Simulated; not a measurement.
**A self-consistent single point of PtSe₂ (P3m1, 3 atoms in the cell) with the unnamed code**

Level of theory: PBE (plane waves, PAW; the unnamed code).

The input file:

Unnamed-code input:
```yaml
# PtSe2
crystal:
  lattice:
    - [1.859405, -3.220584, 0.000000]
    - [1.859405, 3.220584, 0.000000]
    - [0.000000, 0.000000, 5.064760]
  atoms:
    - { symbol: Pt, position: [0.000000, 0.000000, 0.009872] }
    - { symbol: Se, position: [0.333333, 0.666667, 0.255000] }
    - { symbol: Se, position: [0.666667, 0.333333, 0.745000] }
basis:
  ecutwfc: 420.0
kpoints:
  mp_grid:
    grid: [8, 8, 5]
hamiltonian:
  xc: pbe
  pseudopotentials:
    kind: paw
scf:
  occupations:
    method: fermi_dirac
    width: 0.01
output:
  forces: true
  eigenvalues: true
  stress: true
```

Log, with long lists cut:

```
WARN the atoms were moved onto the symmetric positions of the space group found under crystal.symmetry.tolerance 1.0e-5 (fractional …
WARN dft: RAYON_NUM_THREADS=1 ignored (pool sized by the plan → 1); use --threads N
Pseudopotentials: kind: paw
Pseudopotential: Pt, paw, valence charge 18
Pseudopotential: Se, paw, valence charge 16
Crystal: 3 atoms, lattice volume = 60.659 Å³
Basis set: ecut = 420 eV, 1205 PW (Γ), exchange–correlation on 50×50×72 points (8 copies of the dense FFT grid, shifted against one another)
Bands: 30, of which v1, the nominal top of the filled ones, is band 25 counted from 1 (24 counted from 0)
Symmetry: 6 space group operations
Space group: P3m1 (ITA 156), of the structure as read, at distance tolerance 3.9e-5 Å
k-points: 40 of 320 (time reversal used)
Initial density: superposition of atomic densities (neutral atoms: chi_scale 0, normalization atom), corrected by the library's trained network
Initial wavefunctions: pseudopotential atomic-orbital guess
Eigensolver: davidson
Functional: x = pbe(κ = 0.804, μ = 0.2195149727645171), c = pbe(β = 0.06672455060314922)
SCF iter   1: F=—  HF=-23462.246747 eV  |F-HF|=—  |Δ(HF+E_count)|=         —  Δρ=3.14e-3  dr2=5.24e-3  ethr=1.77e-3  ⟨swp⟩=6.4  Hψ=4766  notcnv=0
all-band conjugate gradients solve this SCF's bands
preconditioner: auto → LDOS
SCF iter   2: F=—  HF=-23462.248312 eV  |F-HF|=—  |Δ(HF+E_count)|=   1.57e-3  Δρ=5.58e-4  dr2=1.21e-4  ethr=1.05e-5  ⟨swp⟩=2.0  Hψ=2120  notcnv=0  defer=32
SCF iter   3: F=—  HF=-23462.248338 eV  |F-HF|=—  |Δ(HF+E_count)|=   2.58e-5  Δρ=2.66e-4  dr2=5.12e-5  ethr=2.42e-7  ⟨swp⟩=2.0  Hψ=2336  notcnv=0  defer=32
SCF iter   4: F=—  HF=-23462.248311 eV  |F-HF|=—  |Δ(HF+E_count)|=   2.70e-5  Δρ=3.19e-5  dr2=3.65e-7  ethr=1.02e-7  ⟨swp⟩=2.1  Hψ=1920  notcnv=0  defer=32
iter 5 did not close the SCF: its close was put off for the readings that it lacked (scf_convergence_deferred on its scf_iter line)
SCF iter   5: F=-23462.248311 eV  HF=-23462.248311 eV  |F-HF|=5.49e-8  |Δ(HF+E_count)|=   2.94e-7  Δρ=9.07e-6  dr2=8.32e-8  ethr=7.30e-10  ⟨swp⟩=2.0  Hψ=2124  notcnv=0  defer=32
SCF iter   6: F=-23462.248311 eV  HF=-23462.248311 eV  |F-HF|=2.62e-10  |Δ(HF+E_count)|=   7.30e-9  Δρ=2.57e-6  dr2=4.02e-9  ethr=1.66e-10  ⟨swp⟩=5.4  Hψ=4787  notcnv=0
SCF 1 converged in 6 iterations: F = -23462.248311 eV  dr2 = 4.02e-9
SCF converged after 6 iterations
Free energy (F): -23462.248311 eV
Harris-Foulkes:  -23462.248311 eV  (|F-HF|=2.62e-10)
Internal energy: -23462.247750 eV  (E = F + TS)
E sigma→0 (E₀):  -23462.248030 eV
Entropy (-TS):   -0.000562 eV (-0.187 meV/atom)
Fermi energy:    13.409948 eV
--- Per-component energies (eV) ---
  E_band       = -955.735359
  E_kinetic    = 875.705328
  E_local      = -6723.305186  (includes V_loc(G=0)·N_el)
  E_nonlocal   = -990.350788
  E_hartree    = 3118.092862
  E_xc         = -471.105896
  E_vxc        = -500.494843  (∫ρ·V_xc dr)
  E_paw        = -13277.999446  (= ΣΔE_a)
  E_vpaw       = 146.526482  (= ΣTr[D̂ρ^β])
  E_aug_tail   = -0.000988  (compensation charges beyond the density's cutoff)
  E_ewald      = -5993.283634
  E_smearing   = -0.000562  (= −TS)
  E_closure    = 0.000000  (closes the sum)
  Σ components = -23462.248311   (vs F -23462.248311, Δ=0.00e0)
--- Forces (eV/Å), atoms counted from 1 ---
  atom   1  Pt    -0.00000000    -0.00000000    -0.79238989
  atom   2  Se     0.00000000     0.00000000     0.73549229
  atom   3  Se     0.00000000    -0.00000000     0.05691466
  max |Σ_I F_I| component: 1.71e-5 eV/Å
--- Stress (GPa, compression-positive) ---
        6.998032      -0.000000       0.000000
       -0.000000       6.998032       0.000000
        0.000000       0.000000       4.364233
  P = ⅓ Tr σ = 6.1201 GPa (61.201 kbar)
  The stress holds the Pulay correction. Without it, at fixed plane waves, as pw.x and ABINIT print it: P = 6.0875 GPa
--- Band table (eV; the first three rows and the last of 40) ---
  k-point 0: bands = ["-86.1596", "-40.4033", "-40.4033", "-40.3323", "-35.2695", "-35.2695", "-35.2508", "-35.2508", "-35.2427", "-35.1458", "-35.1458", "-35.1392", "-35.1392", "-35.1359", "-2.3282", "0.4620", "6.1247", "6.9708", "6.9708", [...]
  k-point 1: bands = ["-86.1596", "-40.4033", "-40.4033", "-40.3323", "-35.2695", "-35.2695", "-35.2508", "-35.2508", "-35.2427", "-35.1458", "-35.1458", "-35.1392", "-35.1392", "-35.1359", "-2.1737", "0.0990", "6.6582", "6.9905", "6.9905", [...]
  k-point 2: bands = ["-86.1596", "-40.4033", "-40.4033", "-40.3323", "-35.2694", "-35.2694", "-35.2507", "-35.2507", "-35.2427", "-35.1458", "-35.1458", "-35.1393", "-35.1393", "-35.1359", "-1.7971", "-0.5656", "7.0230", "7.0230", "7.6949", [...]
  k-point 39: bands = ["-86.1594", "-40.4119", "-40.4092", "-40.3316", "-35.2698", "-35.2693", "-35.2512", "-35.2502", "-35.2425", "-35.1458", "-35.1455", "-35.1395", "-35.1389", "-35.1356", "-0.4431", "-0.1843", "6.4741", "6.9860", "7.5847", [...]
```

The run converged in 6 iterations.

The starting cell has typed, rounded lattice constants, without a prior relaxation at this level. Its lattice was rescaled by up to half a per cent. One atom was moved a little off its site on purpose. Spin-orbit coupling is off. Spin polarisation is off. With a pressure of about 6 GPa the cell is away from its equilibrium volume at this level. The unnamed code's pressure includes its estimate of the finite-basis (Pulay) stress.
